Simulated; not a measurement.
KF, response to strain

Start from KF in the rock salt structure (space group Fm-3m, No. 225; a = 5.421 Å). Axes: x, y, z lie along the cube axes.

Strains are applied to the cell and any free atomic positions relax; under biaxial strain the out-of-plane vector relaxes too.

The values are results of DFT with PBE, PAW potentials and a 420 eV plane-wave cutoff, scalar-relativistic without spin-orbit coupling, not measurements.

Notes on the quantities. energy relative to the base: free energy F; pressure: mean of the normal stresses, compression positive.

```csv
case,energy relative to the base,pressure,ratio −ε⊥/ε∥,band gap
base,0 meV/atom,0.00 GPa,–,5.96 eV
"biaxial strain −2.50 %, plane normal [001], relaxed out of plane",+5.8 meV/atom,1.33 GPa,0.51,6.13 eV
"biaxial strain −2.00 %, plane normal [001], relaxed out of plane",+3.6 meV/atom,1.02 GPa,0.50,6.10 eV
"biaxial strain −1.00 %, plane normal [001], relaxed out of plane",+0.9 meV/atom,0.47 GPa,0.50,6.03 eV
"biaxial strain −0.50 %, plane normal [001], relaxed out of plane",+0.2 meV/atom,0.23 GPa,–,6.00 eV
"biaxial strain +0.50 %, plane normal [001], relaxed out of plane",+0.2 meV/atom,-0.21 GPa,–,5.92 eV
"biaxial strain +1.00 %, plane normal [001], relaxed out of plane",+0.8 meV/atom,-0.40 GPa,0.48,5.87 eV
"biaxial strain +1.50 %, plane normal [001], relaxed out of plane",+1.7 meV/atom,-0.59 GPa,0.46,5.83 eV
"biaxial strain +2.00 %, plane normal [001], relaxed out of plane",+3.0 meV/atom,-0.76 GPa,0.46,5.79 eV
"biaxial strain +2.50 %, plane normal [001], relaxed out of plane",+4.6 meV/atom,-0.91 GPa,0.46,5.74 eV
```

No phonon test of stability was made.
